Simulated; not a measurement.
Consider Gd in the hcp (Mg type) structure (space group P6_3/mmc, No. 194; a = 3.6553 Å, c = 5.8481 Å; ferromagnetic; relaxed with 0.1 eV smearing). Axes: x lies along a and z along c of the hexagonal cell.

Computed with PBE (plane waves to 420 eV, PAW, no spin-orbit coupling), earlier PAW set.

Perturbation: uniaxial strain ε_xx = −4.58 %, all other strain components held at zero, atoms relaxed at fixed cell.

### Question
Estimate the effect on the stress.

### Answer
The stress (xx, yy, zz, yz, xz, xy; compression positive) is (3.2, 0.9, 0.6, 0.0, 0.0, 0.0) GPa.

### Question
What does the calculation give for the energy relative to the base after the change?

### Answer
The energy increases by 15 meV/atom.

Other magnetic orders, which the real material may have, were not ruled out. The state of the 4f shell was not checked for lower solutions. Stability against distortions was not tested.

The program is a quantum-chemistry and plane-wave code.
